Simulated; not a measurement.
Given:

A slab with vacuum along the third vector:

```yaml
crystal:
  lattice:
    - [2.52547, 0.00000, 0.00000]
    - [0.00000, 6.18611, 0.00000]
    - [0.00000, 0.00000, 27.00000]
  atoms:
    - { symbol: C, position: [0.50000, 0.35652, 0.30146] }
    - { symbol: C, position: [0.50000, 0.57350, 0.30325] }
    - { symbol: C, position: [0.00000, 0.67995, 0.32054] }
    - { symbol: C, position: [0.00000, 0.91446, 0.32756] }
    - { symbol: C, position: [0.50000, 0.00227, 0.34855] }
    - { symbol: C, position: [0.50000, 0.24833, 0.35044] }
    - { symbol: C, position: [0.00000, 0.33327, 0.37831] }
    - { symbol: C, position: [0.00000, 0.58118, 0.37935] }
    - { symbol: C, position: [0.50000, 0.66718, 0.40516] }
    - { symbol: C, position: [0.50000, 0.91658, 0.40575] }
    - { symbol: C, position: [0.00000, 0.00026, 0.43215] }
    - { symbol: C, position: [0.00000, 0.25006, 0.43245] }
    - { symbol: C, position: [0.50000, 0.33334, 0.45942] }
    - { symbol: C, position: [0.50000, 0.58315, 0.45964] }
    - { symbol: C, position: [0.00000, 0.66674, 0.48649] }
    - { symbol: C, position: [0.00000, 0.91655, 0.48660] }
    - { symbol: C, position: [0.50000, 0.00012, 0.51340] }
    - { symbol: C, position: [0.50000, 0.24992, 0.51351] }
    - { symbol: C, position: [0.00000, 0.33352, 0.54036] }
    - { symbol: C, position: [0.00000, 0.58332, 0.54058] }
    - { symbol: C, position: [0.50000, 0.66660, 0.56755] }
    - { symbol: C, position: [0.50000, 0.91641, 0.56785] }
    - { symbol: C, position: [0.00000, 0.00009, 0.59425] }
    - { symbol: C, position: [0.00000, 0.24948, 0.59484] }
    - { symbol: C, position: [0.50000, 0.33549, 0.62065] }
    - { symbol: C, position: [0.50000, 0.58340, 0.62169] }
    - { symbol: C, position: [0.00000, 0.66834, 0.64956] }
    - { symbol: C, position: [0.00000, 0.91440, 0.65145] }
    - { symbol: C, position: [0.50000, 0.00221, 0.67244] }
    - { symbol: C, position: [0.50000, 0.23671, 0.67946] }
    - { symbol: C, position: [0.00000, 0.34316, 0.69675] }
    - { symbol: C, position: [0.00000, 0.56015, 0.69854] }
```

Model: 32-atom slab, 10.9 Å thick at the start, 10x4x1 mesh, Fermi-Dirac 0.025 eV, dipole correction, all atoms relaxed; symmetry of the start imposed; no spin (no spin-polarised run to compare, though such a face may carry moments), no spin-orbit, no U. The slab shows no gap on its mesh.

Question: What is the computed surface energy (mean of both faces) (PBE run with an electronic-structure code)?

Answer: 5.98 J/m^2

Question: What work function of the top face does PBE give?

Answer: 5.38 eV

Question: What ionisation potential (bulk valence edge below the top vacuum level) does PBE give?

Answer: 6.74 eV
